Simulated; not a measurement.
# Si vacancy + N on the C site (3C silicon carbide host)

Level of theory: PBE, PAW (plane waves to 420 eV). A 2×2×2 supercell of 64 sites was used; the energies come from a 2×2×2 shifted sampling of its zone. Sites at the start: the Si site; C 1.90 Å away. Finite-size correction: monopole term and site-potential alignment. Dielectric constants: PBE linear response of the host. Host gap at this level: 1.37 eV. A cell of this size leaves errors of a few tenths of an eV. The semilocal functional narrows the gap, so deep levels can fall outside it. Spin–orbit coupling is left out. Each state is the lowest found from its start.

Formation energies E_f are given with the Fermi level at the valence-band maximum. Chemical conditions: C-rich (Δμ(C) = 0.00 eV, Δμ(Si) = -0.41 eV, Δμ(N) = -1.55 eV, bounded by beta Si3N4; only phases computed here count, gases as isolated molecules at 0 K); Si-rich (Δμ(C) = -0.41 eV, Δμ(Si) = 0.00 eV, Δμ(N) = -1.86 eV, bounded by beta Si3N4; only phases computed here count, gases as isolated molecules at 0 K). Reference phases: C: graphite, N: N2 molecule in a box, Si: silicon.

```csv
charge,moment (μB),largest move off a lattice site (Å),image correction with alignment (eV),"E_f, C-rich (eV)","E_f, Si-rich (eV)",above the lowest spin state (eV)
+1†,not spin-polarised,0.24,-0.24,–,–,0.00
0,1.0,0.22,0.00,5.81,6.12,0.00
0,1.0,0.22,0.00,5.81,6.12,0.00
−1,2.0,0.24,0.54,6.70,7.01,0.00
−1,not spin-polarised,0.24,0.55,–,–,0.20
−2*,1.0,0.25,–,–,–,0.00
```

* At this level the carrier isn't localised at the defect: at charge −2 electrons occupy the conduction band. Such a state is shallow or no state of the defect, and this cell gives it no level.

† Not settled in this cell, so no level is given: charge +1: level within 0.1 eV of a band edge or past it.

Starting moments that weren't kept: charge 0 began with 3 μB and ended with 1.0. The state without spin polarisation at charge −1 spreads two electrons evenly over a degenerate pair of levels, so its energy isn't that of a true singlet; no formation energy is listed for it.

Transition levels above the valence-band maximum: ε(0/−1) = 0.89 eV. On the lower envelope of the bound states, inside the gap: (0/−1) at 0.89 eV.

Flagged in the runs: a doubtful potential alignment.

All states together cost very roughly 40 core-minutes.
